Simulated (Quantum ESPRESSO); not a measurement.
Input and output of a self-consistent single point for P2O5 (Fdd2, 14 atoms in the cell) (Quantum ESPRESSO).

Level of theory: PBEsol, GBRV 1.5 ultrasoft (PBESOL) pseudopotentials (plane waves; Quantum ESPRESSO).

The change in words: lattice scaled by 0.985. Reference geometry:
```yaml
crystal:
  lattice:
    - [0.00000, 8.15140, 2.61922]
    - [4.06412, 0.00000, 2.61922]
    - [4.06412, 8.15140, 0.00000]
  atoms:
    - { symbol: P, position: [0.55189, 0.23901, 0.59783] }
    - { symbol: P, position: [0.23901, 0.55189, 0.61127] }
    - { symbol: P, position: [0.63873, 0.65217, 0.01099] }
    - { symbol: P, position: [0.65217, 0.63873, 0.69811] }
    - { symbol: O, position: [0.85142, 0.40970, 0.25888] }
    - { symbol: O, position: [0.40970, 0.85142, 0.48000] }
    - { symbol: O, position: [0.77000, 0.99112, 0.84030] }
    - { symbol: O, position: [0.99112, 0.77000, 0.39858] }
    - { symbol: O, position: [0.50017, 0.50017, 0.99983] }
    - { symbol: O, position: [0.25017, 0.25017, 0.74983] }
    - { symbol: O, position: [0.48969, 0.35213, 0.78371] }
    - { symbol: O, position: [0.35213, 0.48969, 0.37447] }
    - { symbol: O, position: [0.87553, 0.46629, 0.89787] }
    - { symbol: O, position: [0.46629, 0.87553, 0.76031] }
```

Reference input (self-consistent single point, DFT, PBEsol, plane waves, GBRV 1.5 ultrasoft (PBESOL) pseudopotentials): ecutwfc = 40 Ry; ecutrho = 200 Ry; occupations = fixed; potentials = {P: p_pbesol_v1.5.uspp.F.UPF, O: o_pbesol_v1.2.uspp.F.UPF}; K_POINTS = automatic 3 3 3 0 0 0; nbnd = 44; conv_thr = 1e-10 Ry. This run's input differs from it in these lines:

```diff
@@ -23,5 +23,5 @@
 CELL_PARAMETERS bohr
-   0.0000000000    15.4039135323     4.9496084601
-   7.6800737376     0.0000000000     4.9496084601
-   7.6800737376    15.4039135323     0.0000000000
+   0.0000000000    15.1728548293     4.8753649002
+   7.5648722536     0.0000000000     4.8753649002
+   7.5648722536    15.1728548293     0.0000000000
 ATOMIC_POSITIONS crystal
```

The program printed (abridged):

```
     Self-consistent Calculation

     iteration #  1     ecut=    40.00 Ry     beta= 0.70

     total energy              =    -383.16846275 Ry
     estimated scf accuracy    <       3.53742419 Ry

     iteration #  2     ecut=    40.00 Ry     beta= 0.70

     total energy              =    -384.17413969 Ry
     estimated scf accuracy    <       3.23266092 Ry

     iteration #  3     ecut=    40.00 Ry     beta= 0.70

     total energy              =    -384.71481500 Ry
     estimated scf accuracy    <       0.10367192 Ry

   [... 8 blocks of this kind left out ...]

     iteration # 12     ecut=    40.00 Ry     beta= 0.70

     total energy              =    -384.75756177 Ry
     estimated scf accuracy    <       0.00000001 Ry

     iteration # 13     ecut=    40.00 Ry     beta= 0.70
     End of self-consistent calculation

     highest occupied, lowest unoccupied level (ev):     2.7750    9.1255

!    total energy              =    -384.75756177 Ry
     estimated scf accuracy    <          2.5E-11 Ry

     convergence has been achieved in  13 iterations

     Forces acting on atoms (cartesian axes, Ry/au):

     atom    1 type  1   force =     0.01498042    0.00350588   -0.02007891
     atom    2 type  1   force =    -0.01498042   -0.00350588   -0.02007891
     atom    3 type  1   force =    -0.01498042    0.00350588   -0.02007891
     atom    4 type  1   force =     0.01498042   -0.00350588   -0.02007891
     atom    5 type  2   force =    -0.04669133   -0.02129287    0.08393004
     atom    6 type  2   force =     0.04669133    0.02129287    0.08393004
   [... lines left out ...]

     Total force =     0.230281     Total SCF correction =     0.000005

          total   stress  (Ry/bohr**3)                   (kbar)     P=      153.79
   0.00097335   0.00000000  -0.00000000          143.18        0.00       -0.00
  -0.00000000   0.00087880  -0.00000000           -0.00      129.28       -0.00
   0.00000000  -0.00000000   0.00128409            0.00       -0.00      188.90

   JOB DONE.
```

The run converged in 13 iterations. Against the reference run the free energy goes up by 35.2 meV/atom, the pressure goes from 5.35 to 15.38 GPa, the largest force goes from 0.823 to 2.529 eV/Å and the gap on the mesh goes from 5.736 to 6.351 eV.

The starting cell comes from a database of computed structures (which also holds hypothetical and non-ambient phases and stackings), without a prior relaxation at this level. For this run, on top of that: lattice scaled by 0.985. Forces in this geometry exceed 1 eV/Å.

Cost on one core of a shared machine: roughly 90 s.
